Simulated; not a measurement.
Input:

```
CELL_PARAMETERS angstrom
     -0.02920     2.92043     2.92043
      2.89123     0.00000     2.89123
      2.92043     2.92043    -0.02920
ATOMIC_POSITIONS crystal
  Br 0.00000 0.00000 0.00000
  Ag 0.50000 0.50000 0.50000
```

No spin polarisation.

Computed with PBE, no spin-orbit coupling. k-mesh 10×10×10 (Γ-centred); smearing 0.05 eV (Fermi–Dirac).

Q: What is the computed band gap?

A: 0.68 eV.

Q: What stress (xx, yy, zz, yz, xz, xy; compression positive) does the calculation give?

A: (0.00, 0.00, 0.00, 0.00, 0.15, 0.00) GPa.

Q: What gap character does the calculation give?

A: Indirect, R → Γ.

Q: Predict the electron mass.

A: 0.19 mₑ (at Γ).

The cells carry an imposed strain or load. Masses are band curvatures over ±0.01 Å⁻¹ around the edge. Whether these cells are dynamically stable was not tested. The cell was made from AgBr in the rock salt structure (space group Fm-3m, No. 225) by this change: tensor shear ε_xz = −1.00 %.
